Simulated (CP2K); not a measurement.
**Input and output of a self-consistent single point for SrP2Ru2 (I4/mmm, 5 atoms in the cell) (CP2K)**

Level of theory: PBEsol, GPW, DZVP-MOLOPT-SR-GTH basis, GTH-PBE potentials (GTH_POTENTIALS) (CP2K).

This input was run:

```
&GLOBAL
  PROJECT run
  RUN_TYPE ENERGY_FORCE
  PRINT_LEVEL LOW
&END GLOBAL
&FORCE_EVAL
  METHOD Quickstep
  STRESS_TENSOR ANALYTICAL
  &DFT
    BASIS_SET_FILE_NAME BASIS_MOLOPT
    POTENTIAL_FILE_NAME GTH_POTENTIALS
    &QS
      METHOD GPW
      EPS_DEFAULT 1E-10
    &END QS
    &MGRID
      CUTOFF 500
      REL_CUTOFF 40
      NGRIDS 5
    &END MGRID
    &SCF
      SCF_GUESS ATOMIC
      EPS_SCF 1E-7
      MAX_SCF 100
      ADDED_MOS 9
      &DIAGONALIZATION
        ALGORITHM STANDARD
      &END DIAGONALIZATION
      &MIXING
        METHOD BROYDEN_MIXING
        ALPHA 0.3
        NBUFFER 8
        BETA 1.5
      &END MIXING
      &SMEAR ON
        METHOD GAUSSIAN
        SIGMA [eV] 0.1
      &END SMEAR
    &END SCF
    &KPOINTS
      SCHEME MONKHORST-PACK 7 7 7
    &END KPOINTS
    &XC
      &XC_FUNCTIONAL
        &PBE
          PARAMETRIZATION PBESOL
        &END PBE
      &END XC_FUNCTIONAL
    &END XC
    &PRINT
      &MO
        EIGENVALUES T
        OCCUPATION_NUMBERS T
        NDIGITS 8
        FILENAME mo
        &EACH
          QS_SCF 0
        &END EACH
        ADD_LAST NUMERIC
      &END MO
      &MULLIKEN OFF
      &END MULLIKEN
    &END PRINT
  &END DFT
  &SUBSYS
    &CELL
      A 6.36590300 0.00000000 0.00000000
      B 3.81393600 5.09692200 0.00000000
      C -5.08992000 -2.54846100 2.85005000
      PERIODIC XYZ
    &END CELL
    &COORD
      Sr       0.00000000     0.00000000     0.00000000
      P        6.62463203     3.31687296     0.00000000
      P        3.55520697     1.78004904     0.00000000
      Ru       1.90696775     2.54846100     1.42502500
      Ru       3.18295125     0.00000000     1.42502500
    &END COORD
    &KIND Sr
      BASIS_SET DZVP-MOLOPT-SR-GTH-q10
      POTENTIAL GTH-PBE-q10
    &END KIND
    &KIND P
      BASIS_SET DZVP-MOLOPT-SR-GTH-q5
      POTENTIAL GTH-PBE-q5
    &END KIND
    &KIND Ru
      BASIS_SET DZVP-MOLOPT-SR-GTH-q16
      POTENTIAL GTH-PBE-q16
    &END KIND
  &END SUBSYS
  &PRINT
    &FORCES ON
    &END FORCES
    &STRESS_TENSOR ON
    &END STRESS_TENSOR
  &END PRINT
&END FORCE_EVAL
```

The program printed (abridged):

```
 GLOBAL| Method name                                                        CP2K
 GLOBAL| Project name                                                        run
 GLOBAL| Run type                                                   ENERGY_FORCE

 TOTAL NUMBERS AND MAXIMUM NUMBERS

  Total number of            - Atomic kinds:                                   3
                             - Atoms:                                          5
                             - Shell sets:                                     5
                             - Shells:                                        32
                             - Primitive Cartesian functions:                 28
                             - Cartesian basis functions:                    105
                             - Spherical basis functions:                     92

  Maximum angular momentum of- Orbital basis functions:                        3
                             - Local part of the GTH pseudopotential:          2
                             - Non-local part of the GTH pseudopotential:      4

 SCF PARAMETERS         Density guess:                                    ATOMIC
                        max_scf:                                             100
                        max_diis:                                              4
                        eps_scf:                                        1.00E-07
                        eps_diis:                                       1.00E-01
                        eps_eigval:                                     1.00E-05
                        level_shift [a.u.]:                             0.000000
                        added MOs                                         9    0
                        Mixing method:                            BROYDEN_MIXING
                                                charge density mixing in g-space
                        Smear method:                                   GAUSSIAN
                        Smearing width (sigma) [a.u.]:                  3.67E-03
                        Accuracy threshold:                             1.00E-10
                        No outer SCF

 Extrapolation method: initial_guess

 Number of electrons:                                                         52
 Number of occupied orbitals:                                                 26
 Number of molecular orbitals:                                                35

 Number of orbital functions:                                                 92
 Number of independent orbital functions:                                     92

 SCF WAVEFUNCTION OPTIMIZATION

  Step     Update method      Time    Convergence         Total energy    Change
     1 NoMix/Diag. 0.30E+00      -     1.91371487      -234.4684133408 -2.34E+02
     2 Broy./Diag. 0.30E+00      -     0.06874838      -236.6556436722 -2.19E+00
     3 Broy./Diag. 0.30E+00      -     0.05712391      -234.6452239727  2.01E+00
     4 Broy./Diag. 0.30E+00      -     0.02566223      -233.1858822565  1.46E+00
     5 Broy./Diag. 0.30E+00      -     0.01155091      -233.2067704463 -2.09E-02
     6 Broy./Diag. 0.30E+00      -     0.01194440      -233.1681970548  3.86E-02
     7 Broy./Diag. 0.30E+00      -     0.00183676      -233.1978674610 -2.97E-02
   [... 8 lines left out ...]
    16 Broy./Diag. 0.30E+00      -     0.00000478      -233.2021273427 -8.05E-05
    17 Broy./Diag. 0.30E+00      -     0.00000049      -233.2021126471  1.47E-05
    18 Broy./Diag. 0.30E+00      -     0.00000031      -233.2021046247  8.02E-06
    19 Broy./Diag. 0.30E+00      -     0.00000025      -233.2021040345  5.90E-07
    20 Broy./Diag. 0.30E+00      -     0.00000005      -233.2021031157  9.19E-07

  *** SCF run converged in    20 steps ***

  Electronic density on regular grids:        -52.0000000001       -0.0000000001
  Core density on regular grids:               51.9999999962       -0.0000000038
  Total charge density on r-space grids:       -0.0000000040
  Total charge density g-space grids:          -0.0000000040

  Overlap energy of the core charge distribution:               0.00000000010251
  Self energy of the core charge distribution:               -427.46108079068870
  Core Hamiltonian energy:                                     98.65434192512554
  Hartree energy:                                             123.50193977346987
  Exchange-correlation energy:                                -27.89699627882804
  Smearing free energy correction:                             -0.00030774477163
  Fermi energy:                                                 0.39739738070363

  Total energy:                                              -233.20210311570344
  Total energy (extrapolated to sigma->0):                   -233.20194924331761

 ENERGY| Total FORCE_EVAL ( QS ) energy [hartree]           -233.202102598646462

 FORCES| Atomic forces [hartree/bohr]
 FORCES|   Atom     x               y               z               |f|
 FORCES|      1  3.26048648E-09  3.93648285E-09 -7.16670916E-09   8.80274897E-09
 FORCES|      2 -5.20828727E-03 -2.60780931E-03  4.18546679E-07   5.82468247E-03
 FORCES|      3  5.20827439E-03  2.60780699E-03 -3.84824506E-07   5.82466991E-03
 FORCES|      4 -1.04182230E-07  2.70351675E-07  3.46469496E-08   2.91795093E-07
 FORCES|      5  1.13321221E-07 -2.71751846E-07 -6.05099627E-08   3.00586461E-07
 FORCES| Sum    -4.79531601E-10  2.16847336E-10  6.92450741E-10
 FORCES| Total atomic force                                       8.69747867E-10

 STRESS| Analytical stress tensor [bar]
 STRESS|                        x                   y                   z
 STRESS|      x       -1.18371279276E+04  -2.19416060440E+03   1.28982758473E+01
 STRESS|      y       -2.19416060440E+03  -8.55503760194E+03   6.39140504860E+00
 STRESS|      z        1.28982758473E+01   6.39140504860E+00  -7.44799358492E+03
 STRESS| 1/3 Trace                                            -9.28005303816E+03
```

The run converged in 20 iterations.

The starting cell comes from a database of computed structures (which also holds hypothetical and non-ambient phases and stackings), without a prior relaxation at this level. Spin polarisation is off. Values carry the incompleteness of an atom-centred basis. The potentials were made for another functional than the one used.

Cost on one core of a shared machine: roughly 2 min.
